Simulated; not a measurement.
Consider this model of amorphous silicon oxynitride (Si₄₅O₁₈N₄₈).

```
CELL_PARAMETERS angstrom
     11.51300     0.04188    -0.01963
      0.04188    10.56499     0.25840
     -0.01963     0.25840    11.06693
ATOMIC_POSITIONS crystal
  Si 0.06073 0.10694 0.14271
  Si 0.59237 0.49250 0.56260
  Si 0.44825 0.92156 0.43111
  Si 0.32179 0.68868 0.10242
  Si 0.27078 0.02619 0.80378
  Si 0.53496 0.89386 0.17981
  Si 0.78026 0.48174 0.65977
  Si 0.30086 0.80292 0.62696
  Si 0.91614 0.85006 0.65281
  Si 0.59640 0.13158 0.30078
  Si 0.27244 0.95238 0.19326
  Si 0.09172 0.66766 0.52021
  Si 0.68702 0.28804 0.07859
  Si 0.79982 0.25969 0.60409
  Si 0.19595 0.29192 0.94015
  Si 0.74097 0.91827 0.01779
  Si 0.43489 0.69351 0.85986
  Si 0.98616 0.31336 0.27223
  Si 0.89126 0.70886 0.91790
  Si 0.13041 0.68112 0.23347
  Si 0.01143 0.37367 0.53932
  Si 0.23923 0.41985 0.17253
  Si 0.18153 0.30130 0.71615
  Si 0.79929 0.44224 0.95056
  Si 0.47491 0.38750 0.34440
  Si 0.50974 0.61760 0.20619
  Si 0.09875 0.86620 0.00826
  Si 0.22369 0.55341 0.74260
  Si 0.44995 0.93053 0.97696
  Si 0.31142 0.75290 0.37583
  Si 0.84094 0.05210 0.26098
  Si 0.40326 0.40059 0.61395
  Si 0.58371 0.49026 0.82157
  Si 0.19943 0.04950 0.38940
  Si 0.73721 0.99387 0.72875
  Si 0.42293 0.16160 0.50143
  Si 0.68305 0.72602 0.73351
  Si 0.82583 0.02899 0.46187
  Si 0.39539 0.46700 0.97495
  Si 0.91941 0.56379 0.34135
  Si 0.81702 0.15678 0.86178
  Si 0.02633 0.09748 0.58095
  Si 0.05934 0.08278 0.92671
  Si 0.73686 0.49073 0.23915
  Si 0.48609 0.94002 0.70813
  O  0.79838 0.77514 0.00961
  O  0.99836 0.97276 0.68891
  O  0.51949 0.40055 0.92986
  O  0.59131 0.74526 0.19775
  O  0.95917 0.15219 0.84214
  O  0.99150 0.66007 0.24465
  O  0.98705 0.76326 0.55964
  O  0.34513 0.39591 0.27515
  O  0.02465 0.75475 0.94773
  O  0.41659 0.24473 0.61899
  O  0.89361 0.55553 0.95537
  O  0.29409 0.14998 0.44140
  O  0.26247 0.94688 0.67215
  O  0.41426 0.78750 0.72651
  O  0.78667 0.97909 0.14551
  O  0.11037 0.35835 0.20332
  O  0.78149 0.61631 0.31734
  O  0.03324 0.30821 0.40924
  N  0.20805 0.58057 0.14690
  N  0.01048 0.98545 0.05460
  N  0.54417 0.96654 0.31752
  N  0.88811 0.15577 0.53098
  N  0.46477 0.46469 0.47863
  N  0.30699 0.92345 0.34833
  N  0.23931 0.18600 0.81573
  N  0.37927 0.78464 0.97096
  N  0.08805 0.01649 0.47317
  N  0.00924 0.53728 0.47393
  N  0.58297 0.48599 0.27460
  N  0.47169 0.01117 0.55729
  N  0.39958 0.96760 0.11882
  N  0.89911 0.38234 0.64348
  N  0.58142 0.65477 0.84005
  N  0.26460 0.42635 0.65234
  N  0.51222 0.46449 0.69285
  N  0.78862 0.27063 0.96618
  N  0.17699 0.06756 0.23244
  N  0.19167 0.81523 0.13543
  N  0.74358 0.16190 0.72155
  N  0.43487 0.57251 0.07953
  N  0.83957 0.75317 0.76931
  N  0.70226 0.38206 0.55913
  N  0.39343 0.77877 0.50243
  N  0.09340 0.51777 0.79986
  N  0.73202 0.46307 0.81123
  N  0.60666 0.19517 0.15895
  N  0.38553 0.70338 0.25370
  N  0.62269 0.88445 0.73101
  N  0.72106 0.44769 0.08737
  N  0.69309 0.61653 0.61225
  N  0.94419 0.17006 0.21646
  N  0.29267 0.36464 0.03513
  N  0.20292 0.68386 0.63440
  N  0.17257 0.70046 0.38449
  N  0.42225 0.00578 0.83396
  N  0.79587 0.92876 0.58997
  N  0.87583 0.42312 0.27698
  N  0.16594 0.96424 0.89880
  N  0.10962 0.19423 0.02077
  N  0.77497 0.00212 0.88586
  N  0.50761 0.22781 0.38545
  N  0.09019 0.24425 0.61518
  N  0.12371 0.38406 0.83365
  N  0.59154 0.92570 0.03461
  N  0.34299 0.56660 0.85132
  N  0.73282 0.11015 0.35706
```

Methods: PBE, scalar-relativistic without spin-orbit coupling; r2SCAN, scalar-relativistic without spin-orbit coupling. Neutral PBE cell, which sets geometry, pressure and energy: sampling: a 2×2×2 Γ-centred mesh; Fermi-Dirac width 0.02 eV; no spin polarisation.

The cell was made by melting and quenching with the CHGNet potential and then relaxed with DFT. O and N atoms were pushed apart under 1.9 Å during the dynamics, to hinder bonds among them. The hot cell started wider than the set density and was brought back towards it in steps. It is the lowest in DFT energy of 2 quenches. It is a model cell: composition and starting density were chosen by hand, and all elements were melted together. No dispersion term was used. A short ab initio anneal came between quench and relaxation. Its density started from a set value of 2.69 and ended at 2.75 g/cm³. Cooling (nominally 600 K/ps over its main leg) ran many orders faster than in experiment, which tends to leave more defects and strain. Values belong to this one cell and scatter from quench to quench. Volume and shape were free in the relaxation.

Task: Give the pressure and the spacing of the highest filled and lowest empty levels.

Result: 
The pressure on a 2×2×2 Γ-centred mesh is 0.02 GPa and the largest force and stress component on that mesh (the relaxation ran on the zone centre alone) is 0.08 eV/Å and 0.0 GPa. The level gap on a 2×2×2 Γ-centred mesh (PBE) comes out as 1.45 eV. The level gap at the zone centre (PBE) comes out as 1.45 eV and the level gap at the zone centre (r2SCAN) is 1.75 eV. The distance between the nearest levels spread over more than a fifth of the atoms or a third of the atoms of their main element (six at least) (PBE, zone centre) is 3.28 eV.

Task: At PBE and the zone centre, how localised are the states just below and above the Fermi level (participation number: the atoms over which a state spreads)?

Result: The highest filled state is spread over 3.1 atoms' worth, largest on N89, with weights by element (charge in smoothed Voronoi cells) N 0.82, Si 0.16, O 0.02. The lowest empty state is spread over 77.1 atoms' worth, largest on Si21, with weights by element (charge in smoothed Voronoi cells) Si 0.46, N 0.42, O 0.12.

At PBE the levels at the filled edge of the gap are localised (band-tail or defect states), and the nearest spread-out levels lie 3.3 eV apart at the zone centre.

Bonds are counted up to Si-Si 2.60 Å, Si-O 1.98 Å, Si-N 2.12 Å, O-O 1.58 Å, O-N 1.64 Å, N-N 1.70 Å. Two cations that share two anions don't count as bonded, nor two that share one unless they lie closer than Si-Si 2.38 Å.

Added carriers, by PBE, scalar-relativistic without spin-orbit coupling on the zone centre alone. Charged cells keep the cell fixed and stand in a uniform background, with no image correction, at a width of 0.01 eV; where the count is odd the moment is locked at 1 μB, unless the neutral cell bore moments. Each starts from the undistorted neutral geometry alone. PBE's self-interaction favours spread-out carriers, so it can miss traps that a hybrid finds.

Task: What happens at PBE when the cell takes an extra electron and the atoms relax?

Result: Relaxation lowers the charged cell by 0.37 eV. The largest moves are N73 0.69 Å, N89 0.52 Å, O62 0.50 Å, Si21 0.44 Å. The level that holds the added charge spreads over 8.3 atoms' worth, most on N89 (weight 0.26): a partly localised carrier. No bond crosses its cut-off with a change of over 0.15 Å. Made neutral again at that geometry, the cell lies +1.81 eV from the neutral start (a closed shell was imposed there, with levels 0.15 eV apart, so this is an upper bound).

Task: What happens at PBE when the cell takes a hole and the atoms relax?

Result: Relaxation lowers the charged cell by 0.68 eV. The largest moves are N89 0.45 Å, Si15 0.11 Å, Si28 0.10 Å, N108 0.08 Å. The level that was emptied spreads over 3.5 atoms' worth, most on N89 (weight 0.48): a localised (trapped) carrier, which neighbours of that atom can share. No bond crosses its cut-off with a change of over 0.15 Å. Made neutral again at that geometry, the cell lies +0.70 eV from the neutral start (a closed shell was imposed there, with levels 0.30 eV apart, so this is an upper bound).

A PBE run started with 1 μB on atoms that lack a bond or may hold spare charge lost its moments; other starts weren't tried.
